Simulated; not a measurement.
Take CsPbBr$_{3}$ in the cubic perovskite structure (space group Pm-3m, No. 221; a = 6.0028 Å) as the base. Axes: x, y, z lie along the cube axes.

Structures relaxed with DFT with PBE, PAW potentials and a 420 eV plane-wave cutoff, no spin-orbit coupling.

Base:

Simulated powder pattern, Co Kα, λ = 1.79026 Å (kinematic, ideal powder, no thermal factors, no anomalous dispersion; the 10 strongest lines at most, above 2 %, up to 2θ = 90°):

```csv
2θ (°),I/Imax (%),hkl
17.15,38,(100)
24.35,89,(110)
34.70,100,(200)
38.96,21,(210)
42.85,43,(211)
49.89,73,(220)
56.27,20,(310)
62.20,26,(222)
67.83,23,(321)
83.65,35,(420)
```

After one change:

Simulated powder pattern, Co Kα, λ = 1.79026 Å (kinematic, ideal powder, no thermal factors, no anomalous dispersion; the 10 strongest lines at most, above 2 %, up to 2θ = 90°):

```json
[
 {"2θ (°)": "17.11", "I/Imax (%)": "38"},
 {"2θ (°)": "24.10", "I/Imax (%)": "45"},
 {"2θ (°)": "24.48", "I/Imax (%)": "44"},
 {"2θ (°)": "34.62", "I/Imax (%)": "100"},
 {"2θ (°)": "42.63", "I/Imax (%)": "22"},
 {"2θ (°)": "49.37", "I/Imax (%)": "37"},
 {"2θ (°)": "50.18", "I/Imax (%)": "36"},
 {"2θ (°)": "61.70", "I/Imax (%)": "20"},
 {"2θ (°)": "82.80", "I/Imax (%)": "18"},
 {"2θ (°)": "84.05", "I/Imax (%)": "17"}
]
```

Q: Name the change that was made.
A) biaxial strain +1.00 %, plane normal [111], relaxed out of plane
B) biaxial strain +2.00 %, plane normal [111], relaxed out of plane
C) biaxial strain +1.50 %, plane normal [111], relaxed out of plane
D) biaxial strain +2.50 %, plane normal [111], relaxed out of plane

A: A, biaxial strain +1.00 %, plane normal [111], relaxed out of plane. Its volume per atom is 43.57 Å³ against 43.26 Å³, and its space group is R-3m (No. 166).

No phonon test of stability was made. Many cubic perovskites are stable only at high temperature; tilts and polar distortions were not tested. This is not the structure that CsPbBr3 has at room temperature and ambient pressure.
